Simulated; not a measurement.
An unnamed-code run: CsSnI3 with a change (tensor shear ε_xy = −3.72 %); the unnamed code, PBE, PAW, cutoff 420 eV, no spin-orbit coupling, earlier PAW set.

Input:

Unnamed-code input:
```yaml
crystal:
  lattice:
    - [6.2712218208, -0.2332894517, 0]
    - [-0.2332894517, 6.2712218208, 0]
    - [0, 0, 6.2712218208]
  atoms:
    - { symbol: Cs, position: [0, 0, 0] }
    - { symbol: Sn, position: [0.5, 0.5, 0.5] }
    - { symbol: I, position: [0, 0.5, 0.5] }
    - { symbol: I, position: [0.5, 0.5, 0] }
    - { symbol: I, position: [0.5, 0, 0.5] }
basis: { ecutwfc: 420, ecutrho_ratio: 4, xc_grid: 2, fft_grid_basis: typed }
kpoints: { mp_grid: { grid: [6, 6, 6] } }
hamiltonian:
  xc: pbe
  dispersion: none
  pseudopotentials: { paw: { folder: ./paw }, kind: paw }
scf: { occupations: { method: fermi_dirac, width: 0.05 }, convergence: { dr2_threshold: 0.0000000005 } }
relax: { f_tol: 0.005, max_steps: 50 }
output: { forces: true, stress: true }
checkpoint: { write: state.ck, write_every: 1000 }
```

Output:

```
Relaxation: its limit of steps is 50 (relax.max_steps)
WARN dft: RAYON_NUM_THREADS=1 ignored (pool sized by the plan → 1); use --threads N
Pseudopotentials: kind: paw
Pseudopotential: Cs, paw, valence charge 9
Pseudopotential: Sn, paw, valence charge 14
Pseudopotential: I, paw, valence charge 17
Functional definition: PBE
Crystal: 5 atoms, lattice volume = 246.295 Å³
Basis set: ecut = 420 eV, 4837 PW (Γ), exchange–correlation on 90×90×90 points (8 copies of the dense FFT grid, shifted against one another)
Bands: 45, of which v1, the nominal top of the filled ones, is band 37 counted from 1 (36 counted from 0)
Symmetry: 8 space group operations
Space group: Cmmm (ITA 65), of the structure as read, at distance tolerance 6.3e-5 Å
k-points: 52 of 216
Initial density: superposition of atomic densities (chi_scale 0.1, normalization cell, long waves kept (reshape's long-wave potential 0.00 eV rms))
Initial wavefunctions: pseudopotential atomic-orbital guess
Eigensolver: davidson
Functional: x = pbe(κ = 0.804, μ = 0.2195149727645171), c = pbe(β = 0.06672455060314922)
SCF iter   1: F=—  HF=-34240.348677 eV  |F-HF|=—  |Δ(HF+E_count)|=         —  Δρ=2.41e-2  dr2=3.07e0  ethr=3.10e-3  ⟨swp⟩=9.7  Hψ=10976  notcnv=0  defer=2
all-band conjugate gradients solve this SCF's bands
preconditioner: auto → Kerker (q_TF=auto, 2.233 Å⁻¹)
SCF iter   2: F=—  HF=-34239.584333 eV  |F-HF|=—  |Δ(HF+E_count)|=   7.64e-1  Δρ=1.34e-2  dr2=1.31e0  ethr=3.10e-3  ⟨swp⟩=3.0  Hψ=3318  notcnv=0  defer=119
preconditioner: auto → Resta (q_TF=auto, 2.233 Å⁻¹)
SCF iter   3: F=—  HF=-34239.044036 eV  |F-HF|=—  |Δ(HF+E_count)|=   5.40e-1  Δρ=3.46e-3  dr2=1.13e-1  ethr=1.77e-3  ⟨swp⟩=5.1  Hψ=5728  notcnv=0  defer=93
SCF iter   4: F=—  HF=-34239.000660 eV  |F-HF|=—  |Δ(HF+E_count)|=   4.34e-2  Δρ=1.43e-3  dr2=1.01e-2  ethr=1.52e-4  ⟨swp⟩=4.6  Hψ=3840  notcnv=0  defer=91
SCF iter   5: F=—  HF=-34238.999552 eV  |F-HF|=—  |Δ(HF+E_count)|=   1.11e-3  Δρ=2.92e-4  dr2=2.93e-4  ethr=1.36e-5  ⟨swp⟩=2.7  Hψ=3942  notcnv=0  defer=82
SCF iter   6: F=—  HF=-34238.999831 eV  |F-HF|=—  |Δ(HF+E_count)|=   2.79e-4  Δρ=7.79e-5  dr2=1.69e-5  ethr=3.96e-7  ⟨swp⟩=2.0  Hψ=4291  notcnv=0  defer=82
SCF iter   7: F=—  HF=-34238.999844 eV  |F-HF|=—  |Δ(HF+E_count)|=   1.32e-5  Δρ=2.05e-5  dr2=1.85e-6  ethr=2.28e-8  ⟨swp⟩=2.0  Hψ=3350  notcnv=0  defer=82
SCF iter   8: F=—  HF=-34238.999810 eV  |F-HF|=—  |Δ(HF+E_count)|=   3.44e-5  Δρ=7.73e-6  dr2=2.00e-7  ethr=2.50e-9  ⟨swp⟩=2.0  Hψ=4177  notcnv=0  defer=82
SCF iter   9: F=—  HF=-34238.999810 eV  |F-HF|=—  |Δ(HF+E_count)|=   7.61e-8  Δρ=1.61e-6  dr2=1.23e-8  ethr=2.70e-10  ⟨swp⟩=2.0  Hψ=4138  notcnv=0  defer=82
SCF iter  10: F=—  HF=-34238.999810 eV  |F-HF|=—  |Δ(HF+E_count)|=   2.44e-8  Δρ=5.56e-7  dr2=1.40e-9  ethr=1.66e-11  ⟨swp⟩=2.2  Hψ=4198  notcnv=0  defer=82
SCF iter  11: F=-34238.999810 eV  HF=-34238.999810 eV  |F-HF|=2.11e-10  |Δ(HF+E_count)|=   2.21e-9  Δρ=1.73e-7  dr2=1.27e-10  ethr=1.00e-12  ⟨swp⟩=5.0  Hψ=8676  notcnv=0
SCF 1 converged in 11 iterations: F = -34238.999810 eV  dr2 = 1.27e-10
relax step   1: F+E_penalty+E_count = -34238.99981013 eV  Δ(F+E_penalty+E_count) = +0.000e0 eV  max|allowed force component| = 4.291e-29 eV/Å  Δτ_max = 0.0000 Å  (11 SCF iters, accepted)
the relaxation is at rest under the 8 symmetry operations that the run kept from its start: a minimum is not shown …
SCF converged after 11 iterations
Free energy (F): -34238.999810 eV
Harris-Foulkes:  -34238.999810 eV  (|F-HF|=2.11e-10)
Internal energy: -34238.999679 eV  (E = F + TS)
E sigma→0 (E₀):  -34238.999744 eV
Entropy (-TS):   -0.000132 eV (-0.026 meV/atom)
Fermi energy:    5.082682 eV
--- Per-component energies (eV) ---
  E_band       = -1439.103837
  E_kinetic    = 785.380019
  E_local      = -9600.424760  (includes V_loc(G=0)·N_el)
  E_nonlocal   = 513.984488
  E_hartree    = 4362.766229
  E_xc         = -628.607670
  E_vxc        = -549.838315  (∫ρ·V_xc dr)
  E_paw        = -23779.208526  (= ΣΔE_a)
  E_vpaw       = -1313.729916  (= ΣTr[D̂ρ^β])
  E_aug_tail   = -0.007167  (compensation charges beyond the density's cutoff)
  E_ewald      = -5892.882291
  E_smearing   = -0.000132  (= −TS)
  E_closure    = -0.000000  (closes the sum)
  Σ components = -34238.999810   (vs F -34238.999810, Δ=0.00e0)
  [band-id]    e_kinetic+e_local+e_nonlocal+2·e_hartree+e_vxc+e_vpaw+e_augmentation_tail = -1439.103195   (vs E_band -1439.103837, Δ=6.42e-4)
--- Forces (eV/Å), atoms counted from 1 ---
  atom   1  Cs     0.00000000     0.00000000    -0.00000000
  atom   2  Sn    -0.00000000     0.00000000     0.00000000
  atom   3  I     -0.00000000     0.00000000     0.00000000
  atom   4  I      0.00000000     0.00000000     0.00000000
  atom   5  I     -0.00000000    -0.00000000     0.00000000
  max |Σ_I F_I| component: 1.83e-28 eV/Å
--- Stress (GPa, compression-positive) ---
        0.139767       0.338056       0.000000
        0.338056       0.139767       0.000000
        0.000000       0.000000       0.114534
  P = ⅓ Tr σ = 0.1314 GPa (1.314 kbar)
  The stress holds the Pulay correction. Without it, at fixed plane waves, as pw.x and ABINIT print it: P = 0.1252 GPa
  The stress includes an estimate of the error left by incomplete SCF convergence (largest component -0.0001 GPa).
--- Band table ---
  band table: none
--- Relaxed structure (1 steps of the walk, 1 accepted, 0 SCFs on fresh bases) ---
  F+E_penalty+E_count = -34238.99981013 eV   max|allowed force component| = 4.291e-29 eV/Å
  atoms:
    - { symbol: Cs, position: [0.0, 0.0, 0.0] }
    - { symbol: Sn, position: [0.49999999999999994, 0.49999999999999994, 0.5] }
    - { symbol: I, position: [3.469446951953614e-18, 0.49999999999999994, 0.5] }
    - { symbol: I, position: [0.49999999999999994, 0.49999999999999994, 0.0] }
    - { symbol: I, position: [0.49999999999999994, 3.469446951953614e-18, 0.5] }
```

With I present, leaving out spin-orbit coupling can change the band edges. The cells carry an imposed strain or load. No phonon test of stability was made. The cell was made from CsSnI$_{3}$ in the cubic perovskite structure (space group Pm-3m, No. 221) by this change: tensor shear ε_xy = −3.72 %. Many cubic perovskites are stable only at high temperature; tilts and polar distortions were not tested.
